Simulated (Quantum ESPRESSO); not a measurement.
Output of a Quantum ESPRESSO run (abridged):

```
     Message from routine setup:
     using ibrav=0 with symmetry is DISCOURAGED, use correct ibrav instead
     G-vector sticks info
     --------------------
     sticks:   dense  smooth     PW     G-vecs:    dense   smooth      PW
     Sum        1495     745    223                60019    21199    3473

     bravais-lattice index     =            0
     lattice parameter (alat)  =       8.2321  a.u.
     unit-cell volume          =     619.7178 (a.u.)^3
     number of atoms/cell      =            4
     number of atomic types    =            2
     number of electrons       =        50.00
     number of Kohn-Sham states=           30
     kinetic-energy cutoff     =      40.0000  Ry
     charge density cutoff     =     320.0000  Ry
     scf convergence threshold =      1.0E-09
     mixing beta               =       0.7000
     number of iterations used =            8  plain     mixing
     Exchange-correlation= SLA  PZ   NOGX NOGC
                           (   1   1   0   0   0   0   0)

     crystal axes: (cart. coord. in units of alat)
               a(1) = (   1.000000   0.000000   0.000000 )
               a(2) = (  -0.500000   0.866025   0.000000 )
               a(3) = (   0.000000   0.000000   1.282724 )

     reciprocal axes: (cart. coord. in units 2 pi/alat)
               b(1) = (  1.000000  0.577350 -0.000000 )
               b(2) = (  0.000000  1.154701  0.000000 )
               b(3) = (  0.000000 -0.000000  0.779591 )

     ./sn_lda_v1.4.uspp.F.UPF
     Pseudo is Ultrasoft + core correction, Zval = 14.0
     Using radial grid of  891 points,  6 beta functions with:
     Q(r) pseudized with  8 coefficients,  rinner =    1.350   1.350   1.350
                                                       1.350   1.350

     ./au_lda_v1.uspp.F.UPF
     Pseudo is Ultrasoft + core correction, Zval = 11.0
     Using radial grid of  985 points,  7 beta functions with:
     Q(r) pseudized with  6 coefficients,  rinner =    1.900   1.900   1.900
                                                       1.900   1.900   1.900
                                                       1.900

     atomic species   valence    mass     pseudopotential
     Sn               14.00   118.71000     Sn( 1.00)
     Au               11.00   196.96660     Au( 1.00)

     24 Sym. Ops., with inversion, found (12 have fractional translation)

   Cartesian axes

     site n.     atom                  positions (alat units)
         1        Sn     tau(   1) = (   0.5000000   0.2886751   0.9620433  )
         2        Sn     tau(   2) = (  -0.0000000   0.5773503   0.3206811  )
         3        Au     tau(   3) = (   0.0000000   0.0000000   0.6413622  )
         4        Au     tau(   4) = (   0.0000000   0.0000000   0.0000000  )

   Crystallographic axes

     site n.     atom                  positions (cryst. coord.)
         1        Sn     tau(   1) = (  0.6666667  0.3333333  0.7500000  )
         2        Sn     tau(   2) = (  0.3333333  0.6666667  0.2500000  )
         3        Au     tau(   3) = (  0.0000000  0.0000000  0.5000000  )
         4        Au     tau(   4) = (  0.0000000  0.0000000  0.0000000  )

     number of k points=    48  Fermi-Dirac smearing, width (Ry)=  0.0073
                       cart. coord. in units 2pi/alat
        k(    1) = (   0.0000000   0.0000000   0.0000000), wk =   0.0041152
        k(    2) = (   0.0000000   0.0000000   0.1299318), wk =   0.0082305
        k(    3) = (   0.0000000   0.0000000   0.2598636), wk =   0.0082305
   [... 45 lines left out ...]

     Dense  grid:    60019 G-vectors     FFT dimensions: (  48,  48,  64)

     Smooth grid:    21199 G-vectors     FFT dimensions: (  36,  36,  48)

     Initial potential from superposition of free atoms

     starting charge      47.9998, renormalised to      50.0000

     Self-consistent Calculation

     iteration #  1     ecut=    40.00 Ry     beta= 0.70
     Davidson diagonalization with overlap

---- Real-time Memory Report at c_bands before calling an iterative solver
           389 MiB given to the printing process from OS
           101 MiB allocation reported by mallinfo(arena+hblkhd)
------------------
     ethr =  1.00E-02,  avg # of iterations =  2.9

     total energy              =    -546.57055730 Ry
     estimated scf accuracy    <       2.28470700 Ry

     iteration #  2     ecut=    40.00 Ry     beta= 0.70
     Davidson diagonalization with overlap

---- Real-time Memory Report at c_bands before calling an iterative solver
           460 MiB given to the printing process from OS
           130 MiB allocation reported by mallinfo(arena+hblkhd)
------------------
     ethr =  4.57E-03,  avg # of iterations =  3.0

     total energy              =    -547.24743729 Ry
     estimated scf accuracy    <       2.30438390 Ry

     iteration #  3     ecut=    40.00 Ry     beta= 0.70
     Davidson diagonalization with overlap

---- Real-time Memory Report at c_bands before calling an iterative solver
           460 MiB given to the printing process from OS
           130 MiB allocation reported by mallinfo(arena+hblkhd)
------------------
     ethr =  4.57E-03,  avg # of iterations =  2.0

     total energy              =    -547.66656079 Ry
     estimated scf accuracy    <       0.02078592 Ry

   [... 5 blocks of this kind left out ...]

     iteration #  9     ecut=    40.00 Ry     beta= 0.70
     Davidson diagonalization with overlap

---- Real-time Memory Report at c_bands before calling an iterative solver
           464 MiB given to the printing process from OS
           134 MiB allocation reported by mallinfo(arena+hblkhd)
------------------
     ethr =  4.78E-11,  avg # of iterations =  6.5

     total energy              =    -547.67830458 Ry
     estimated scf accuracy    <          2.6E-09 Ry

     iteration # 10     ecut=    40.00 Ry     beta= 0.70
     Davidson diagonalization with overlap

---- Real-time Memory Report at c_bands before calling an iterative solver
           465 MiB given to the printing process from OS
           135 MiB allocation reported by mallinfo(arena+hblkhd)
------------------
     ethr =  5.22E-12,  avg # of iterations =  3.0

     End of self-consistent calculation

          k = 0.0000 0.0000 0.0000 (  2667 PWs)   bands (ev):

    -9.6080  -9.6080  -9.5888  -9.5888  -9.5831  -9.5831  -9.5705  -9.5549
    -9.5485  -9.5485   1.0173   5.2943   5.3267   5.7625   5.7625   5.7681
     6.5766   6.5766   7.2116   7.2116   8.1163   8.1163  10.9032  12.7363
    12.7363  14.5836  14.7267  15.1025  15.1025  15.8505

     occupation numbers
     1.0000   1.0000   1.0000   1.0000   1.0000   1.0000   1.0000   1.0000
     1.0000   1.0000   1.0000   1.0000   1.0000   1.0000   1.0000   1.0000
     1.0000   1.0000   1.0000   1.0000   1.0000   1.0000   0.9999   0.0001
     0.0001   0.0000   0.0000   0.0000   0.0000   0.0000

          k = 0.0000 0.0000 0.1299 (  2679 PWs)   bands (ev):

    -9.6069  -9.6069  -9.5902  -9.5902  -9.5807  -9.5807  -9.5693  -9.5559
    -9.5508  -9.5508   1.1659   4.3250   5.4654   5.8568   5.8568   6.6397
     6.6397   6.6441   7.1259   7.1259   7.9262   7.9262  10.7305  13.0083
    13.0083  14.0958  15.0514  15.0514  15.0864  15.9400

     occupation numbers
     1.0000   1.0000   1.0000   1.0000   1.0000   1.0000   1.0000   1.0000
     1.0000   1.0000   1.0000   1.0000   1.0000   1.0000   1.0000   1.0000
     1.0000   1.0000   1.0000   1.0000   1.0000   1.0000   1.0000   0.0000
     0.0000   0.0000   0.0000   0.0000   0.0000   0.0000

   [... 46 blocks of this kind left out ...]

     the Fermi energy is    11.8080 ev

!    total energy              =    -547.67830458 Ry
     estimated scf accuracy    <          2.2E-10 Ry
     smearing contrib. (-TS)   =      -0.00314622 Ry
     internal energy E=F+TS    =    -547.67515837 Ry

     The total energy is F=E-TS. E is the sum of the following terms:
     one-electron contribution =    -107.53191312 Ry
     hartree contribution      =      99.33337891 Ry
     xc contribution           =    -208.98424830 Ry
     ewald contribution        =    -330.49237586 Ry

     convergence has been achieved in  10 iterations

     Forces acting on atoms (cartesian axes, Ry/au):

     atom    1 type  1   force =     0.00000000    0.00000000    0.00000000
   [... zero for the other atoms too ...]

     Total force =     0.000000     Total SCF correction =     0.000000

          total   stress  (Ry/bohr**3)                   (kbar)     P=      -42.24
  -0.00027183  -0.00000000   0.00000000          -39.99       -0.00        0.00
  -0.00000000  -0.00027183   0.00000000           -0.00      -39.99        0.00
   0.00000000   0.00000000  -0.00031780            0.00        0.00      -46.75

   JOB DONE.
```

### Question
What input produced this log?

### Answer
Other spellings and defaults could give the same log, and not every line can be read from it. The input that was run (DFT, LDA (PZ), plane waves, GBRV 1.5 ultrasoft (LDA) pseudopotentials):

```fortran
&control
  calculation = 'scf'
  prefix = 'pwscf'
  outdir = './out'
  pseudo_dir = './'
  verbosity = 'high'
  tprnfor = .true.
  tstress = .true.
/
&system
  ibrav = 0
  nat = 4
  ntyp = 2
  ecutwfc = 40
  ecutrho = 320
  occupations = 'smearing'
  smearing = 'fd'
  degauss = 0.0073499
/
&electrons
  conv_thr = 1.0d-9
/
ATOMIC_SPECIES
Sn   118.7100  sn_lda_v1.4.uspp.F.UPF
Au   196.9666  au_lda_v1.uspp.F.UPF
CELL_PARAMETERS angstrom
   4.3562333217     0.0000000000     0.0000000000
  -2.1781166609     3.7726087214     0.0000000000
   0.0000000000     0.0000000000     5.5878470000
ATOMIC_POSITIONS crystal
Sn    0.6666666667    0.3333333333    0.7500000000
Sn    0.3333333333    0.6666666667    0.2500000000
Au    0.0000000000    0.0000000000    0.5000000000
Au    0.0000000000    0.0000000000    0.0000000000
K_POINTS automatic
9 9 6  0 0 0
```

The starting cell comes from a database of computed structures (which also holds hypothetical and non-ambient phases and stackings), without a prior relaxation at this level. Its lattice was rescaled by a random factor within 2.5 % of one. With a pressure of about -4 GPa the cell is away from its equilibrium volume at this level.
